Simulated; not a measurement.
**SnTe, response to strain**

The reference is SnTe in the rock salt structure (space group Fm-3m, No. 225; a = 6.2348 Å).

Strains are applied to the cell and any free atomic positions relax.

Calculations: Kohn–Sham DFT with the LDA functional, run with PAW and 420 eV plane waves, no spin-orbit coupling.

Candidates:
(a) isotropic strain +2.50 %
(b) isotropic strain +2.00 %
(c) isotropic strain +3.00 %

Notes on the quantities. energy relative to the base: free energy F.

Question: Order them by energy relative to the base, highest first.

Answer: (c) isotropic strain +3.00 % (+35 meV/atom), (a) isotropic strain +2.50 % (+25 meV/atom), (b) isotropic strain +2.00 % (+16 meV/atom)

Whether these cells are dynamically stable was not tested. The final runs are not spin-polarised.
